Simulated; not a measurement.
Registries of TiSe2 on GaS (TiSe2 octahedral (1T); layers strained to one cell); energies are over the lowest registry tried, which need not be among these:

A. parallel, shifted by (2/3,1/3); facing Se over Ga (a hollow of the S layer), Ti over S
B. antiparallel, shifted by (2/3,1/3); facing Se over the empty hollow of GaS, Ti over S
C. antiparallel, no shift; facing Se over Ga (a hollow of the S layer), Ti over the empty hollow of GaS
D. antiparallel, shifted by (1/3,2/3); facing Se atop S

Method: PBE+D3(BJ) (plane waves to 420 eV, PAW). Scalar-relativistic, without spin–orbit coupling; the runs are not spin-polarised. A dipole correction is on.

Task: Order them by energy over the lowest registry, lowest first.

Result: C (0.6 meV/Å²), B (1.6 meV/Å²), A (2.0 meV/Å²), D (7.8 meV/Å²)
